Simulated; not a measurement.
Co on the 1x1 (0001) surface of hcp Co, ferromagnetic, one in a 2x2 cell, started at the site 'top Co'

Method: PBE (plane waves to 420 eV, PAW).

Set-up: 17 atoms, 6.0 Å thick at the start under the adsorbate (thin: gaps and levels are the slab's own); mesh 7x7x1; 0.1 eV smearing; dipole correction on; 8 atoms held, the rest relaxed; symmetry of the start imposed; spin-polarised, no spin-orbit, no U, no dispersion correction. At the end it is bonded to Co. In PBE this state lies 0.80 eV over the lowest of the starts that converged ('bridge Co-Co (span 2.5 Å)').

| Property | Result |
|---|---|
| adsorption energy against an atom of hcp Co, ferromagnetic | 1.97 eV |
| work function of the top face | 3.57 eV |
| change of the work function | -1.40 eV |
| change of the step from the bottom to the top vacuum level, against the clean slab | -1.39 eV |
| energy released by relaxation | 0.95 eV |
| height of the binding atom over the mean of the host atoms within 0.3 Å of the top one | 1.676 Å |
| magnetic moment of the cell | 28.94 μB |
| nearest host atoms of the binding atom | Co at 2.09 Å, Co at 3.00 Å, Co at 3.00 Å |
| largest move of a host atom | 0.25 Å |
| cost | about 28 core-minutes (a rough figure) |

A negative adsorption energy means that the adsorbate is more stable on the surface than in its reference.
